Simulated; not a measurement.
A structure of rock-salt ScAs (0 0 1) on silicon (0 0 1) (film strained to the substrate, started from cuts of the bulks and a machine-learned relaxation) off equilibrium:

```xyz
20
Lattice="3.8679 0.0000 0.0685 0.0000 3.8679 0.0093 1.1478 1.6820 27.5042" Properties=species:S:1:pos:R:3 pbc="T T T"
Si     4.2638     3.7438     2.4830
Si     2.3607     3.8859     1.1396
Si     2.2626     1.8160     5.1680
Si     4.2225     1.8050     3.8323
Si     4.1513     3.7578     7.9331
Si     2.2405     3.7533     6.5342
Si     2.1751     1.8160    10.6237
Si     4.1312     1.8228     9.2918
Si     4.0622     3.7196    13.3956
Si     2.1539     3.7398    11.9926
Si     2.0726     1.5255    16.0145
Si     4.0317     1.7657    14.7457
As     3.8260     4.5114    20.9674
As     1.9989     2.6319    18.1277
As     3.6223     4.4079    26.5561
As     1.7854     2.5337    23.7031
Sc     1.8875     2.5740    20.9291
Sc     3.9361     4.5605    18.2421
Sc     1.6748     2.4722    26.4213
Sc     3.7191     4.4729    23.7554
```

Level of theory: PBE (plane waves to 420 eV, PAW). No spin–orbit coupling; the runs are not spin-polarised. Its k-point mesh 8×8×1, Fermi–Dirac width 0.05 eV.

### Question
What forces act on the atoms (eV/Å, in the order given), and what is the pressure?

### Answer
| atom | Fx | Fy | Fz |
|---|---|---|---|
| Si1 | 0.032 | -0.240 | -0.114 |
| Si2 | -0.054 | 0.308 | -0.234 |
| Si3 | 0.013 | -0.020 | -0.048 |
| Si4 | 0.013 | 0.068 | 0.162 |
| Si5 | -0.003 | -0.012 | -0.003 |
| Si6 | 0.013 | -0.038 | 0.029 |
| Si7 | -0.016 | -0.068 | -0.022 |
| Si8 | 0.013 | -0.021 | 0.017 |
| Si9 | 0.003 | -0.136 | -0.164 |
| Si10 | -0.017 | 0.070 | 0.017 |
| Si11 | 0.003 | -0.286 | 0.161 |
| Si12 | -0.001 | 0.327 | 0.115 |
| As13 | -0.012 | -0.070 | -0.060 |
| As14 | 0.000 | 0.277 | 0.171 |
| As15 | -0.066 | -0.277 | -0.093 |
| As16 | -0.011 | 0.076 | 0.075 |
| Sc17 | 0.033 | -0.109 | 0.116 |
| Sc18 | -0.089 | -0.046 | 0.008 |
| Sc19 | 0.163 | 0.099 | 0.007 |
| Sc20 | -0.015 | 0.096 | -0.141 |

Pressure: 0.09 GPa.
